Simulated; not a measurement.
A periodic model of amorphous hafnium silicate (Hf$_{14}$O$_{35}$Si$_{4}$): The frame is taken from the quench, at a set temperature of 300 K (mean kinetic temperature of the stretch 341 K), run with the CHGNet potential and a short-range wall. O atoms were pushed apart under 1.9 Å during the dynamics, to hinder bonds among them. The volume is set by the preparation, not predicted. It is a model cell: composition and starting density were chosen by hand, and all elements were melted together. Formal charges leave 2 electrons over. The stretch lasted under a few ps.

```
CELL_PARAMETERS angstrom
      8.91219     0.00000     0.00000
      0.00000     8.91219     0.00000
      0.00000     0.00000     8.91219
ATOMIC_POSITIONS crystal
  Hf 0.83626 0.51517 0.67024
  Hf 0.54157 0.36510 0.35822
  Hf 0.34707 0.10689 0.51169
  Hf 0.13816 0.96540 0.04476
  Hf 0.23492 0.79610 0.34523
  Hf 0.65255 0.16248 0.68053
  Hf 0.27030 0.27272 0.84865
  Hf 0.43060 0.87813 0.87380
  Hf 0.52329 0.69954 0.57507
  Hf 0.18867 0.61500 0.76121
  Hf 0.22481 0.39772 0.16873
  Hf 0.52856 0.49635 0.96745
  Hf 0.94072 0.61622 0.26850
  Hf 0.99286 0.12504 0.53350
  O  0.28544 0.03721 0.87122
  O  0.58273 0.15205 0.46229
  O  0.90281 0.91841 0.93456
  O  0.15662 0.20110 0.05294
  O  0.72819 0.36776 0.24999
  O  0.16266 0.97326 0.47120
  O  0.50324 0.74084 0.04406
  O  0.21488 0.78806 0.91915
  O  0.83424 0.28134 0.60991
  O  0.32891 0.27191 0.34513
  O  0.47609 0.94091 0.64160
  O  0.97833 0.71677 0.73957
  O  0.88094 0.60600 0.47570
  O  0.84100 0.17912 0.04331
  O  0.17066 0.19938 0.64288
  O  0.71992 0.47977 0.86626
  O  0.94816 0.18065 0.32097
  O  0.72632 0.66424 0.20960
  O  0.49017 0.78736 0.35072
  O  0.59779 0.49745 0.53263
  O  0.45825 0.28994 0.97106
  O  0.17531 0.58774 0.29170
  O  0.03418 0.81591 0.22245
  O  0.44218 0.25180 0.68417
  O  0.70639 0.74739 0.70889
  O  0.25020 0.48644 0.95227
  O  0.31150 0.93778 0.17606
  O  0.44050 0.64656 0.79303
  O  0.84673 0.99901 0.65157
  O  0.63161 0.03791 0.87680
  O  0.29083 0.68942 0.56353
  O  0.44602 0.49104 0.19963
  O  0.98746 0.42592 0.15207
  O  0.04759 0.44489 0.74100
  O  0.68847 0.95796 0.16486
  Si 0.87527 0.28934 0.19267
  Si 0.59613 0.78675 0.19171
  Si 0.84988 0.84916 0.75822
  Si 0.75992 0.02433 0.01239
```

These are PBE, scalar-relativistic without spin-orbit coupling (plane waves to 420 eV, PAW) values and carry that method's errors. Sampling: the zone centre alone; Fermi-Dirac width 0.02 eV; no spin polarisation.

What static pressure (without the ions' kinetic part) does the frame have on this sampling and cutoff?

3.77 GPa

List the forces that the calculation returns.


```tsv
atom	Fx	Fy	Fz
Hf1	1.29	-1.31	1.78
Hf2	-0.29	0.10	1.20
Hf3	1.17	0.50	1.05
Hf4	0.47	0.03	0.13
Hf5	1.50	0.98	-0.04
Hf6	-1.14	0.38	-1.28
Hf7	-0.68	-0.77	-0.97
Hf8	0.10	-0.72	-1.03
Hf9	-1.72	1.58	-0.01
Hf10	0.42	1.05	0.46
Hf11	1.54	-0.38	0.31
Hf12	-0.76	1.34	-0.03
Hf13	-1.66	1.36	0.39
Hf14	0.21	0.78	-0.65
O15	-0.66	1.45	0.06
O16	-0.26	0.28	-0.41
O17	-1.82	0.07	-0.50
O18	0.16	0.47	-0.01
O19	0.00	0.15	-0.46
O20	-0.30	-0.43	-0.32
O21	0.68	0.23	0.07
O22	-0.39	-0.33	-0.20
O23	-0.40	0.59	0.38
O24	-0.67	-0.50	0.28
O25	-0.03	-0.24	0.27
O26	-0.62	0.99	-0.09
O27	0.72	0.19	-1.21
O28	0.46	1.67	0.69
O29	-0.20	-0.32	-0.71
O30	0.24	-0.28	-0.22
O31	0.41	0.18	0.00
O32	0.52	0.20	-0.29
O33	0.42	-0.23	-0.18
O34	0.32	-0.47	-0.07
O35	0.18	-0.20	0.50
O36	-0.22	-1.52	-0.03
O37	0.15	1.19	-0.38
O38	-0.11	-0.36	-0.11
O39	0.16	0.15	0.18
O40	0.14	-0.35	0.98
O41	-0.73	-0.29	0.66
O42	0.13	-0.17	-0.61
O43	-0.29	-0.77	0.26
O44	0.61	-0.92	1.27
O45	-0.38	0.12	-0.95
O46	-0.12	-0.24	-0.77
O47	0.24	0.04	-0.59
O48	-0.04	0.08	-0.15
O49	-1.18	-1.57	0.05
Si50	0.46	-3.12	-0.62
Si51	0.61	1.15	1.74
Si52	1.76	-1.16	0.25
Si53	-0.39	-0.65	-0.05
```
(forces in eV/Å)
